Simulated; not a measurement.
```
CELL_PARAMETERS angstrom
     -0.00140     5.68218     5.68142
      5.68142    -0.00147     5.68149
      5.68144     5.68227    -0.00148
ATOMIC_POSITIONS crystal
  Ga 0.00445 0.99498 0.00442
  Ga 0.00287 0.00209 0.49184
  Ga 0.00432 0.49536 0.00444
  Ga 0.00253 0.50215 0.49251
  Ga 0.49195 0.00215 0.00365
  Ga 0.49919 0.00014 0.49998
  Ga 0.49191 0.50231 0.00259
  Ga 0.49971 0.49950 0.49931
  P  0.12477 0.12495 0.12484
  As 0.12435 0.12495 0.62495
  P  0.12473 0.62482 0.12506
  As 0.12472 0.62488 0.62486
  As 0.62484 0.12506 0.12500
  As 0.62501 0.12424 0.62561
  As 0.62480 0.62497 0.12449
  As 0.62473 0.62470 0.62484
```

The mixing enthalpy is taken against the end members in the zinc blende type, relaxed in the same cell and mesh.

Values marked by level come from PBE (plane waves to 420 eV, PAW); PBE with spin-orbit coupling (plane waves to 420 eV, PAW). Geometries and values that name no level are of the first. Values not marked SOC have no spin–orbit coupling; PBE gaps are too small against experiment. Its k-point mesh 4×4×4, Fermi–Dirac width 0.01 eV.

Task: Give the composition and order of this alloy cell, and its volume, bond lengths, mixing enthalpy and gap.

Result: A 16-atom cell of Ga(P,As) started in the zinc blende structure, site fractions P 0.250, As 0.750, short-range order -0.11 among the nearest mixed sites of the first mixed sublattice (0 is random, a negative value favours unlike neighbours), space group P1 at the end.
| Quantity | Value |
|---|---|
| volume per atom | 22.94 Å³ |
| As–Ga bonds (within 1.22 times the sum of covalent radii) | 2.474 Å on average, from 2.460 to 2.491 (24) |
| Ga–P bonds (within 1.22 times the sum of covalent radii) | 2.420 Å on average, from 2.408 to 2.432 (8) |
| mixing enthalpy per site of the mixed sublattice | 15 meV |
| departure of the mean lattice parameter from Vegard's line | under 0.15 %, inside the noise of the relaxations |
| PBE gap over the mesh and listed points off it | 0.45 eV |
| PBE+SOC gap over the mesh and listed points off it | 0.36 eV |
